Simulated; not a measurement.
Lattice thermal conductivity (direction average) of TePb in the rock salt structure from the linearised phonon Boltzmann equation (three-phonon plus isotope scattering) with the contribution of coherences between modes added, LDA density-functional theory (plane waves, PAW); third-order constants from a 54-atom supercell out to 6.7 Å, harmonic mesh 6×6×6, k mesh 6×6×6, scattering mesh 13×13×13. Spin-orbit coupling is not included.

```
T (K)  κ (W/m/K)
-----  ---------
200         5.56
250         4.49
300         3.77
400         2.86
500         2.32
600         1.96
800            ?
```

**Question.** Fit a power law y = A x^b to κ (y) against T (x) over the rows shown, predict the withheld row, and say how far to trust it.

**Answer.** With u = ln x and v = ln y, the means are 5.854 and 1.185, Σ(u−ū)(v−v̄) = -0.8419 and Σ(u−ū)² = 0.8856, so the slope is -0.951 and the intercept 6.750. The largest residual of the fit, taken in κ itself and not in its logarithm, is 0.011 W/m/K. At x = 800 it predicts 1.49; the computed value is 1.51, so the extrapolation misses by -0.02 (-1.6 %). The form of the fit is imposed, not derived, and one withheld row is a single test of it.

Four-phonon, boundary and defect scattering are left out; adding them would lower the computed value.

No phase change or melting is allowed for: the numbers belong to this structure as given.

The program is an electronic-structure code.
